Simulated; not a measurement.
Base system: HgSe in the zinc blende structure (space group F-43m, No. 216; a = 6.2600 Å).

Structures relaxed with DFT with PBE, PAW potentials and a 420 eV plane-wave cutoff, scalar-relativistic without spin-orbit coupling.

Base:

Simulated powder pattern, Cu Kα1, λ = 1.54056 Å (kinematic, ideal powder, no thermal factors, no anomalous dispersion; the 10 strongest lines at most, above 2 %, up to 2θ = 90°):

```json
[
 {"2θ (°)": "24.61", "I/Imax (%)": "100", "hkl": "(111)"},
 {"2θ (°)": "28.49", "I/Imax (%)": "16", "hkl": "(200)"},
 {"2θ (°)": "40.73", "I/Imax (%)": "68", "hkl": "(220)"},
 {"2θ (°)": "48.17", "I/Imax (%)": "51", "hkl": "(311)"},
 {"2θ (°)": "58.97", "I/Imax (%)": "12", "hkl": "(400)"},
 {"2θ (°)": "64.87", "I/Imax (%)": "21", "hkl": "(331)"},
 {"2θ (°)": "66.77", "I/Imax (%)": "6.4", "hkl": "(420)"},
 {"2θ (°)": "74.14", "I/Imax (%)": "24", "hkl": "(422)"},
 {"2θ (°)": "79.49", "I/Imax (%)": "16", "hkl": "(333)"},
 {"2θ (°)": "88.22", "I/Imax (%)": "8.0", "hkl": "(440)"}
]
```

After one change:

Simulated powder pattern, Cu Kα1, λ = 1.54056 Å (kinematic, ideal powder, no thermal factors, no anomalous dispersion; the 10 strongest lines at most, above 2 %, up to 2θ = 90°):

| 2θ (°) | I/Imax (%) |
|---|---|
| 25.12 | 100 |
| 29.09 | 16 |
| 41.60 | 68 |
| 49.22 | 50 |
| 51.56 | 4.7 |
| 60.30 | 11 |
| 66.36 | 21 |
| 68.32 | 6.3 |
| 75.92 | 24 |
| 81.45 | 16 |

Q: Which change produced these results?
A) isotropic strain −2.00 %
B) isotropic strain +1.50 %
C) isotropic strain −0.50 %
D) isotropic strain +1.00 %

A: A, isotropic strain −2.00 %. Its volume per atom is 28.86 Å³ against 30.66 Å³, and its space group is F-43m (No. 216).

No phonon test of stability was made. The final runs are not spin-polarised.
